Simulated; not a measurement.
DFT, PBE, plane waves, the program's default PAW files: cubic perovskite SrTiO3, atoms displaced (Sr8Ti8O24), 40 atoms. Basis and mesh were picked for this test and aren't claimed converged.

```
Property                                                 Result
------------------------------  -------------------------------
cell                            7.81, 7.81, 7.81 Å; 90, 90, 90°
distance to the nearest atom                     1.87 to 2.71 Å
task                                               single point
k mesh                                                    2×2×2
hamiltonian.xc                                              pbe
kind of files                                               paw
scf.occupations.method                                    fixed
output.forces                                              true
memory maximum (--max-ram)                               200GiB
k-point pools (--kpoint-pools)                                2
accuracy                                       medium (default)
basis.precision                                  auto (default)
scf.eigensolver.kind                             auto (default)
scf.mixing.algorithm                             auto (default)
scf.mixing.preconditioner                        auto (default)
scf.lower_state_search                          light (default)
```

Started as

```bash
OMP_NUM_THREADS=88 DFT_TIMINGS=1 dft run --backend cpu --threads 88 --kpoint-pools 2 --max-ram 200GiB --events-out run.ndjson --runs-dir run.runs --progress --plain run.yaml
```

it stops before the first iteration:

```
Error: placement refused: --kpoint-pools 2: the CPUs this thread may run on (0-87) reach every core of 0 node(s) and 11 group(s) of this host (they hold no hardware thread of the cores of CPUs 88-95) — drop to --kpoint-pools 1, or ask for 11 pools
```

Task: What is wrong with this way of starting the job?

Result: This is not unique; one that fits is each typed pool wants a whole NUMA node or cache group among the cores that the run may use, and the count has to fit them. With --kpoint-pools auto (default) in place of --kpoint-pools 2 the job runs.

Keys are those of the program.
